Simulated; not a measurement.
Consider K₂S in the anti-fluorite structure (space group Fm-3m, No. 225).

```
K2S
1.0
    0.00000     3.73098     3.73098
    3.73098     0.00000     3.73098
    3.73098     3.73098     0.00000
K S
2 1
Cartesian
  1.86549   1.86549   1.86549
  5.59647   5.59647   5.59647
  0.00000   0.00000   0.00000
```

Cartesian axes are those of the cell as printed.

The values are results of PBE (plane waves to 420 eV, PAW, no spin-orbit coupling), not measurements.

Base values:

The electron mass is 0.36 mₑ (at Γ).

The change: biaxial strain +2.50 %, plane normal [001], relaxed out of plane (Cartesian); in-plane vectors clamped, the third vector and the atoms free.

Q: How does this affect the energy relative to the base?

A: The energy grows by 5.0 meV/atom.

Q: How does this affect the ratio −ε⊥/ε∥?

A: The ratio −ε⊥/ε∥ is 0.56.

Q: How does this affect the electron mass?

A: The electron mass is still 0.36 mₑ (at Γ).

The levels and masses belong to the bands next to the band gap. Effective masses come from finite differences of ±0.01 Å⁻¹. Stability against distortions was not tested.

The program is a first-principles code.
